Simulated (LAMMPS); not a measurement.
One boundary with several potentials: a symmetric tilt boundary about [001] in Cu (fcc), boundary plane (510) of one grain on (5-10) of the other, Σ13.

The levels:
- EAM-type AlCu.adp: classical force field (static), pair style adp, file AlCu.adp (LAMMPS); Apostol and Mishin, Phys Rev B 83, 054116 (2011)
- EAM-type AlCu.eam.alloy: classical force field (static), pair style eam/alloy, file AlCu.eam.alloy (LAMMPS); Cai and Ye, Phys Rev B, 54, 8398-8410 (1996)
- EAM-type CuNi.eam.alloy: classical force field (static), pair style eam/alloy, file CuNi.eam.alloy (LAMMPS); Onat and Durukanoglu, J Phys Cond Matt, 26, 035404 (2014)
- EAM-type CuZr_mm.eam.fs: classical force field (static), pair style eam/fs, file CuZr_mm.eam.fs (LAMMPS)
- EAM-type Cu_zhou.eam.alloy: classical force field (static), pair style eam/alloy, file Cu_zhou.eam.alloy (LAMMPS); Zhou et al, Acta Mater, 49, 4005 (2001)
- EAM-type smf7: classical force field (static), pair style eam, the elements' _smf7.eam files (smf7) (LAMMPS); Foiles, Phys Rev B 32, 7685 (1985)
- EAM-type universal-3 set of Foiles, Baskes and Daw: classical force field (static), pair style eam, the elements' _u3.eam files (universal-3 set of Foiles, Baskes and Daw) (LAMMPS); Foiles et al, Phys Rev B, 33, 7983 (1986)
- MEAM AlSiMgCuFe.meam: classical force field (static), pair style meam, file AlSiMgCuFe.meam (LAMMPS); Jelinek, Groh, Horstemeyer, Houze, Kim, Wagner, Moitra and Baskes, Phys Rev B, 85, 245102 (2012)
- MEAM library.meam-Cu: classical force field (static), pair style meam, file library.meam (library.meam-Cu) (LAMMPS); Baskes, Phys Rev B, 46, 2727-2742 (1992)
- SNAP Cu_Zuo_JPCA2020.quadratic.snap: machine-learned potential (static), pair style snap, file Cu_Zuo_JPCA2020.quadratic.snap (LAMMPS); Y. Zuo, C. Chen, X, Li, Z. Deng, Y. Chen, J. Behler, G. Csányi, A. V. Shapeev, A. P. Thompson, M. A. Wood, S. P. Ong, "Performance and Cost Assessment of Machine Learning Interatomic Potentials" J. Phys. Chem. A 124, 4, 731-745 (2020)

```
potential                                               energy  excess volume  lattice constant
--------------------------------------------------  ----------  -------------  ----------------
EAM-type AlCu.adp                                   0.878 J/m²         0.22 Å           3.615 Å
EAM-type AlCu.eam.alloy                             0.853 J/m²         0.25 Å           3.615 Å
EAM-type CuNi.eam.alloy                             0.868 J/m²         0.26 Å           3.615 Å
EAM-type CuZr_mm.eam.fs                             0.917 J/m²         0.21 Å           3.639 Å
EAM-type Cu_zhou.eam.alloy                          0.806 J/m²         0.15 Å           3.615 Å
EAM-type smf7                                       0.847 J/m²         0.23 Å           3.615 Å
EAM-type universal-3 set of Foiles, Baskes and Daw  0.858 J/m²         0.22 Å           3.615 Å
MEAM AlSiMgCuFe.meam                                0.846 J/m²         0.24 Å           3.620 Å
MEAM library.meam-Cu                                 1.03 J/m²         0.37 Å           3.620 Å
SNAP Cu_Zuo_JPCA2020.quadratic.snap                 0.893 J/m²         0.23 Å           3.636 Å
```

Caution: the potential MEAM library.meam-Cu is a first-neighbour MEAM set with a 4 Å cutoff, used here without a parameter file and away from the static properties it was fitted to.

Caution (row MEAM library.meam-Cu): the lowest energy was reached by under three starts, so a lower structure may have been missed.
